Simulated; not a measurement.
## A hop of interstitial N in bcc Mo, neutral cell

Defect migration in bcc Mo: interstitial N, neutral cell. Method: PBE, PAW (plane waves to 420 eV).

Cell of 36 host sites held at the relaxed PBE lattice; a 2×2×3 k-point mesh shifted by half a step; Fermi-Dirac width 0.10 eV, spin-restricted; finite-size errors left in. Static, classical nuclei. Sites that were not tried may lie lower.

Barriers: single points on a 3×3×5 k-point mesh shifted by half a step at the bands' geometries (they differ from the bands' own by up to 0.11 eV, and are uncertain by about as much).

| Route | Start site over the lowest site run (eV) | Hop (Å) | Forward barrier (eV) | Backward barrier (eV) | Neighbours at the start | Neighbours at the saddle | Saddle order | Forward, on the band's own sampling (eV) |
|---|---|---|---|---|---|---|---|---|
| N jumps to a neighbouring octahedral site, and the Mo atoms around it relax | 0.00 | 1.58 | 0.66 | 0.66 | 2 Mo at 1.93, 4 Mo at 2.20 Å | 4 Mo at 1.95 Å | not checked, on a symmetry element | 0.55 |

Paths come from nudged elastic bands with a climbing image.  A band can be held on a symmetry element, so unchecked saddle points there may be too high.
